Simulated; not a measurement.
System: B20 (FeSi-type) SiOs. Method: LDA (PAW).

Settings: plane-wave cutoff 500 eV, 8×8×8 k mesh, gaussian smearing 0.02 eV, no spin polarisation, scalar-relativistic PAW data made under PBE.

Computed at the level's own relaxed cell.

Task: What does this level give for the equilibrium volume per atom, equilibrium lattice constant a and band gap?

Result: 
* **equilibrium volume per atom**: 13.15 Å³/atom
* **equilibrium lattice constant a**: 4.721 Å
* **band gap**: 0.49 eV (on the SCF k mesh)

Spin–orbit coupling is not included.

Static lattice: no zero-point or thermal effects.

The result took very roughly 50 core-seconds.
